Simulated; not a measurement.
Consider ZnGeP$_{2}$ in the chalcopyrite structure (space group I-42d, No. 122).

```xyz
8
Lattice="-2.7500 2.7500 5.4222 2.7500 -2.7500 5.4222 2.7500 2.7500 -5.4222" Properties=species:S:1:pos:R:3 pbc="T T T"
Zn     0.0000     2.7500     2.7111
Zn     0.0000     0.0000     0.0000
Ge     2.7500     0.0000     2.7111
Ge     0.0000     0.0000     5.4222
P      1.3750     1.3936    -1.3556
P      1.3750     1.3564     4.0667
P      4.1063     1.3750     1.3556
P     -1.3564     1.3750     6.7778
```

Cartesian axes are those of the cell as printed.

Level of theory: plane-wave PAW DFT at the PBE level (unnamed code 420 eV), spin-orbit coupling left out.

For the base:

```
Quantity                           Result
-----------------------------  ----------
Shortest interatomic distance  4.459 bohr
```

Modification: the cell is stretched by 4.35 % along x with no lateral relaxation, atoms relaxed at fixed cell.

Problem. How does this affect the energy relative to the base?

Solution. The energy increases by 14 meV/atom.

Problem. What happens to the largest internal atomic displacement?

Solution. The largest internal atomic displacement amounts to 0.022 Å.

Problem. What does the calculation give for the stress after the change?

Solution. The stress (xx, yy, zz, yz, xz, xy; compression positive) comes out as (-4.88, -1.83, -1.90, 0.00, 0.00, 0.00) GPa.

Problem. Estimate the effect on the shortest interatomic distance.

Solution. The shortest interatomic distance goes up by 0.047 bohr (4.459 bohr → 4.506 bohr).

The cells carry an imposed strain or load. No phonon test of stability was made.
